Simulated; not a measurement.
A 64-atom cell of Ga on the Ti site in rock-salt TiC, charge 0, off equilibrium (a step of a relaxation). Method: PBE, PAW (plane waves to 420 eV). 4×4×4 shifted k-points, no spin polarisation. The relaxation began from host sites. No random moves were made, so the site's symmetry is held.

```
64
Lattice="8.666 0.000 0.000 0.000 8.666 0.000 0.000 0.000 8.666" Properties=species:S:1:pos:R:3 pbc="T T T"
Ga     0.000     0.000     0.000
Ti     0.000     2.167     2.167
Ti     2.167     0.000     2.167
Ti     2.167     2.167     0.000
C      0.000     0.000     2.167
C      0.000     2.167     0.000
C      2.167     0.000     0.000
C      2.167     2.167     2.167
Ti     0.000     0.000     4.333
Ti     0.000     2.167     6.500
Ti     2.167     0.000     6.500
Ti     2.167     2.167     4.333
C      0.000     0.000     6.500
C      0.000     2.167     4.333
C      2.167     0.000     4.333
C      2.167     2.167     6.500
Ti     0.000     4.333     0.000
Ti     0.000     6.500     2.167
Ti     2.167     4.333     2.167
Ti     2.167     6.500     0.000
C      0.000     4.333     2.167
C      0.000     6.500     0.000
C      2.167     4.333     0.000
C      2.167     6.500     2.167
Ti     0.000     4.333     4.333
Ti     0.000     6.500     6.500
Ti     2.167     4.333     6.500
Ti     2.167     6.500     4.333
C      0.000     4.333     6.500
C      0.000     6.500     4.333
C      2.167     4.333     4.333
C      2.167     6.500     6.500
Ti     4.333     0.000     0.000
Ti     4.333     2.167     2.167
Ti     6.500     0.000     2.167
Ti     6.500     2.167     0.000
C      4.333     0.000     2.167
C      4.333     2.167     0.000
C      6.500     0.000     0.000
C      6.500     2.167     2.167
Ti     4.333     0.000     4.333
Ti     4.333     2.167     6.500
Ti     6.500     0.000     6.500
Ti     6.500     2.167     4.333
C      4.333     0.000     6.500
C      4.333     2.167     4.333
C      6.500     0.000     4.333
C      6.500     2.167     6.500
Ti     4.333     4.333     0.000
Ti     4.333     6.500     2.167
Ti     6.500     4.333     2.167
Ti     6.500     6.500     0.000
C      4.333     4.333     2.167
C      4.333     6.500     0.000
C      6.500     4.333     0.000
C      6.500     6.500     2.167
Ti     4.333     4.333     4.333
Ti     4.333     6.500     6.500
Ti     6.500     4.333     6.500
Ti     6.500     6.500     4.333
C      4.333     4.333     6.500
C      4.333     6.500     4.333
C      6.500     4.333     4.333
C      6.500     6.500     6.500
```

**Question.** Which atoms (counted from 1) feel the largest forces, and how much energy is released by the end of this relaxation?

**Answer.** 
```
atom     Fx     Fy     Fz  size (eV/Å)
----  -----  -----  -----  -----------
C6     0.00   0.73   0.00         0.73
C7     0.73   0.00   0.00         0.73
C5     0.00   0.00   0.73         0.73
C13    0.00   0.00  -0.73         0.73
C22    0.00  -0.73   0.00         0.73
C39   -0.73   0.00   0.00         0.73
```
Relaxation lowers the energy by 0.094 eV.
